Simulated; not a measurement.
## Band gap of CsCl (Fm-3m, No. 225; start mp-573697; another space group than a measured phase of this formula) at several levels of theory

No measured value is used here.

| level (code) | value (eV) | cell (Å³/atom) |
|---|---|---|
| PBEsol | 4.89 | 41.03 |
| r²SCAN | 5.48 | 43.06 |
| HSE06 | 6.13 | 43.62 |

Computed values are for a static lattice. Levels without +SOC have no spin–orbit coupling; where heavier elements are present it shifts gaps, mostly down, and can invert bands.  PBEsol, r²SCAN, HSE06: the gap is read on the k mesh or supercell of the run alone and can be too large. PBEsol, r²SCAN, HSE06: the relaxation could not lower the start's symmetry, so the cell can be a saddle point above a distorted one. Each level is taken at its own relaxed cell. K meshes differ between the levels. The program's density-functional and Hartree–Fock values are scalar-relativistic unless marked +SOC, with PAW data made under PBE.

A start named mp-… is a Materials Project structure, which can be a computed phase never made.

The program is a code for electronic structure.
